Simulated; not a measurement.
We consider HgF (I4/mmm, No. 139; cell taken from a computed entry), described by r²SCAN+rVV10 (PAW).

Numerical settings: plane-wave cutoff 560 eV, 14×14×14 k mesh, Fermi–Dirac smearing 0.01 eV, scalar-relativistic PAW data made under PBE.

Cell (relaxed at this level):

```yaml
crystal:
  lattice:
    - [-1.79705, 1.79705, 5.50663]
    - [1.79705, -1.79705, 5.50663]
    - [1.79705, 1.79705, -5.50663]
  atoms:
    - { symbol: Hg, position: [0.88516, 0.88516, 0.00000] }
    - { symbol: Hg, position: [0.11484, 0.11484, 0.00000] }
    - { symbol: F, position: [0.68942, 0.68942, 0.00000] }
    - { symbol: F, position: [0.31058, 0.31058, 0.00000] }
```

Predict the band gap, smallest direct gap on the k points sampled and Γ–Γ gap.


- band gap = 1.56 eV
- smallest direct gap on the k points sampled = 2.87 eV
- Γ–Γ gap = 6.52 eV

Spin–orbit coupling is not included.

Computed values are for the static lattice.

The result took very roughly 110 core-seconds.

The program is a first-principles code.
